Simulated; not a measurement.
Base system: YN in the rock salt structure (space group Fm-3m, No. 225; a = 4.906 Å). Axes: x, y, z lie along the cube axes.

Computed with PBE, scalar-relativistic without spin-orbit coupling.

Before the change:

The valence-band top at Γ is 0.00, 0.00, 0.00 eV, the band gap is 0.21 eV and the smallest direct gap is 0.61 eV.

The change: a pure shear with ε_xy = ε_yx = 0.0200, atoms relaxed at fixed cell.

Question: Predict the new valence-band top at Γ, band gap and smallest direct gap.

Answer: The valence-band top at Γ (three highest levels, from the VBM) goes from 0.00, 0.00, 0.00 eV to 0.00, -0.10, -0.17 eV; the band gap falls by 0.10 eV, from 0.21 eV to 0.11 eV; the smallest direct gap decreases by 0.13 eV, from 0.61 eV to 0.48 eV.

The cells carry an imposed strain or load. No phonon test of stability was made. The zero or small gap of YN can change with the level of theory.
